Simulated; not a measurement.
InP under load (space group R3m), r2SCAN with spin-orbit coupling, rigid bands. Condition of this run: biaxial stress in (111) of 3 GPa (compression positive) (the target of the relaxation). Band gap 1.13 eV, N_c = 7.20e17 cm⁻³ and N_v = 1.14e19 cm⁻³ at 300 K, direction-averaged conductivity masses of 0.0985 mₑ (electrons) and 0.451 mₑ (holes). Take k_BT = 0.02585 eV.

Question: What thermal injection velocity √(2k_BT/πm) limits a ballistic channel?

Answer: 1.71e7 cm/s for electrons and 8.01e6 cm/s for holes, a ratio of √(m_h/m_e) = 2.14, for dilute carriers and direction-averaged masses. Under this stress holes are much heavier along [111] than in the (111) plane, so their velocity in a real channel depends on its direction.

Question: What built-in voltage has an abrupt junction with N_A = 1e17 and N_D = 1e17 cm⁻³, all dopants ionised?

Answer: V_bi = E_g/e − (k_BT/e) ln(N_c N_v/(N_A N_D)) = 1.13 − 0.02585 × 6.71 = 0.96 V, for the computed gap.

Question: Find the intrinsic carrier density and the intrinsic Fermi level.

Answer: n_i = √(N_c N_v) exp(−E_g/2k_BT) = 2.86e18 × exp(−21.86) = 9.2e8 cm⁻³. The level lies (k_BT/2) ln(N_v/N_c) = 36 meV from mid-gap (positive towards the conduction band). Each 0.1 eV added to the gap lowers n_i by a factor of 6.9.

Rigid bands with the computed gap; masses take one relaxation time for all states. Geometry: cell and atoms relaxed with PBEsol.
